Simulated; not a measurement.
A 32-atom cell of Cd(S,Se) started in the wurtzite structure, site fractions S 0.625, Se 0.375, short-range order -0.24 in the first shell of the mixed sites (0 is random, a negative value favours unlike neighbours), space group Cm at the end. The mixed sublattice has 16 sites.

The mixing enthalpy is taken against the end members in the wurtzite type, relaxed in the same cell and mesh.

All values below come from PBE (plane waves to 420 eV, PAW). Scalar-relativistic, without spin–orbit coupling; PBE gaps are too small against experiment. Its k-point mesh 4×4×2, Fermi–Dirac width 0.01 eV.

```csv
cell,energy at zero smearing (eV),PBE gap (eV)
CdS,-146525.296,1.117
CdSe,-219596.707,0.543
Cd8S5Se3,-173926.922,0.832
```

Q: Work out the mixing enthalpy per mixed site and the interaction parameter Ω of a regular solution, and the gap bowing b.

A: With x = 6/16 of the second end member, ΔH = [-173926.922 − 10/16 × (-146525.296) − 6/16 × (-219596.707)] / 16 = 10 meV against the separate end members. Ω = ΔH / x(1 − x) = 41 meV. b = [0.625 × 1.117 + 0.375 × 0.543 − 0.832] / x(1 − x) = 0.3 eV, from this one cell.
